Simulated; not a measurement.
TlBr (Pm-3m), r2SCAN+D4 with spin-orbit coupling, rigid bands. Band gap 1.62 eV, N_c = 4.79e18 cm⁻³ and N_v = 2.21e19 cm⁻³ at 300 K, conductivity masses of 0.327 mₑ (electrons) and 0.458 mₑ (holes). Take k_BT = 0.02585 eV.

**Question.** Find the intrinsic carrier density and the intrinsic Fermi level.

**Answer.** n_i = √(N_c N_v) exp(−E_g/2k_BT) = 1.03e19 × exp(−31.33) = 2.5e5 cm⁻³. The level lies (k_BT/2) ln(N_v/N_c) = 20 meV from mid-gap (positive towards the conduction band). Each 0.1 eV added to the gap lowers n_i by a factor of 6.9.

**Question.** What built-in voltage has an abrupt junction with N_A = 1e16 and N_D = 1e17 cm⁻³, all dopants ionised?

**Answer.** V_bi = E_g/e − (k_BT/e) ln(N_c N_v/(N_A N_D)) = 1.62 − 0.02585 × 11.57 = 1.32 V, for the computed gap.

**Question.** A film of it is 5 nm thick. Estimate the confinement energies in an infinite well.

**Answer.** ħ²π²/(2m t²) = 0.376 eV·nm²/(m/mₑ × t²) gives 46.0 meV for electrons and 32.8 meV for holes, so the gap would widen to about 1.70 eV. Finite barriers and nonparabolic bands lower this, and with several valleys or bands the heaviest mass along the normal sets the lowest level, not this average.

Rigid bands with the computed gap; masses take one relaxation time for all states. Geometry: cell and atoms relaxed with r2SCAN+D4.
